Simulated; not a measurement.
Model: Si(100) 2x1 dimer surface, one row of 4 dimers, 5 layers, bottom layer H-capped and fixed, every top atom capped by H; cell 7.7 x 15.3 Å; two neighbouring H replaced by OH; about 5 Å thick over the host's atoms, 24 atoms held; the lower dihydride is canted and the layers over it are shifted sideways by a few tenths of an Å, alike in all states. Computed with PBE-D3(BJ) (plane waves to 420 eV, PAW). k mesh 2 x 1 x 1. The slab states were run without spin polarisation. Slab thickness, cell and mesh are as stated and are not converged limits. Energies are static: no zero-point or thermal part. Each state was relaxed from one prepared geometry.

End state of this step: the surface fragment of SiF4 exchanges a second ligand with a neighbouring O-H group. Atoms near the product:

```csv
atom,x (Å),y (Å),z (Å)
H(28),-3.044,15.961,9.017
Si(33),1.679,12.151,7.597
Si(35),-3.597,12.150,7.597
H(60),1.175,12.126,9.006
H(61),-3.093,12.125,9.006
H(65),-0.966,12.132,10.126
Si(a0),-0.959,8.735,9.602
F(a2),-0.960,8.286,11.121
F(a3),-0.965,13.055,10.304
F(a4),-0.956,10.350,9.600
```

**Question.** What energy does it take to move HF into the gas, one a cell, with the surface relaxed behind it, and what are its closest contacts before it leaves?

**Answer.** 0.23 eV. Its closest contacts to the rest of the cell: H(65)...F(a4) 1.86 Å, H(65)...H(61) 2.40 Å, H(65)...H(60) 2.42 Å.
